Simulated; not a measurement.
Consider the energy of one form of FeBiO3 over another. The value is E(A) − E(B), in meV per atom.

A: FeBiO3 (cubic perovskite, Pm-3m), 10 atoms in the cell; this is a structure built by hand that this text hasn't matched to a measured one; metallic (partly filled levels) with PBE; spin state with PBE: moments up on 1 and down on 1 atoms, net moment 0.0 μB a cell, k-point mesh 8×8×8 on the run's own vectors.
```
CELL_PARAMETERS angstrom
      0.00000     3.92588     3.92588
      3.92588     0.00000     3.92588
      3.92588     3.92588     0.00000
ATOMIC_POSITIONS crystal
  Bi 0.25000 0.25000 0.25000
  Fe 0.00000 0.00000 0.00000
  O  0.25000 0.25000 0.75000
  O  0.25000 0.75000 0.75000
  O  0.75000 0.25000 0.75000
  Bi 0.75000 0.75000 0.75000
  Fe 0.50000 0.50000 0.50000
  O  0.75000 0.75000 0.25000
  O  0.75000 0.25000 0.25000
  O  0.25000 0.75000 0.25000
```
Directions of the spins with PBE, in the order of the atoms (0 for none): 0 + 0 0 0 0 - 0 0 0.

B: FeBiO3 (R3c), 10 atoms in the cell; spin state with PBE: moments up on 1 and down on 1 atoms, net moment 0.0 μB a cell, k-point mesh 8×8×8 on the run's own vectors.
```
BiFeO3
1.0
   -2.81022     4.86745     0.00000
   -5.62045     0.00000     0.00000
   -2.81022     1.62248     4.67831
Fe Bi O
2 2 6
Cartesian
 -2.81022   1.62248   1.55207
 -8.43067   4.86745   3.89123
 -5.62045   3.24497   2.33903
 -8.43067   4.86745  -0.00012
 -4.48620   5.36468   3.02136
 -4.35184   1.20282   3.02136
 -8.02330   3.16740   3.02136
 -6.75469   2.11971   0.68220
 -4.07883   2.82531   0.68220
 -6.02782   4.78988   0.68220
```
Directions of the spins with PBE, in the order of the atoms (0 for none): + - 0 0 0 0 0 0 0 0.

Computed with an electronic-structure code (plane waves, PAW), its PAW set soft_1, cutoff 420 eV. The structures are at rest with PBE; other levels are single points on them. Neutral cells; Fermi-Dirac smearing of at most 0.05 eV in the solids, energies taken to zero width. The lattices are those relaxed with PBE, so at other levels the solids can be strained. Space groups of crystals are read within 0.01 Å. Static lattices, no vibrational contributions. No structure search was made; lower ones may exist. Spin-orbit coupling is left out. No Hubbard U is applied. No search over spin orders was made beyond those shown. No phonons were computed, so the higher form may be unstable once its symmetry is let go. The spin orders are those of the cells' starts, G-type antiferromagnetic in both, and needn't be the lowest.

### Question
What is the computed value (LDA)?

### Answer
196 meV/atom for A less B, so FeBiO3 (R3c) (B) lies lower.

The program is a code for electronic structure.
